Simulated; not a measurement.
Defect migration in wurtzite AlN strained by +1.5 % along x and y, z held: interstitial H, charge state +1. Computed with PBE, PAW (plane waves to 420 eV).

72-site cell at the strained lattice (strain from the relaxed PBE one, atoms relaxed), a 2×2×2 k-point mesh shifted by half a step along c, smearing 0.01 eV, spin-restricted, no finite-size correction. Energies are static. The charge state is imposed; whether it is stable for some Fermi level was not computed. Sites that were not tried may lie lower.

A. a direct jump of one H atom; the atom moves 1.26 Å along (-0.40, 0.00, 0.00) of the unit cell; the moving atom starts with neighbours 2 Al at 2.02, Al at 2.06; N at 1.04 Å and ends with 2 Al at 2.02, Al at 2.06; N at 1.04 Å; the start lies 0.25 eV above the lowest site run; saddle order not checked, on a symmetry element.
B. a concerted move, in which H travels most; the atom moves 1.90 Å along (-0.64, -0.32, -0.14) of the unit cell; at the start the H atom holds a host N site and a host atom stands off its site; the moving atom starts with neighbours Al at 2.00; N at 1.02 Å and ends with Al at 1.99, Al at 2.04, Al at 2.07, Al at 2.10; N at 1.04 Å; saddle order not checked, on a symmetry element.

A band can be held on a symmetry element, so unchecked saddle points there may be too high.

### Question
Put the candidates in order of forward barrier, lowest first, for PBE, PAW.

### Answer
A (0.78 eV), B (0.97 eV)
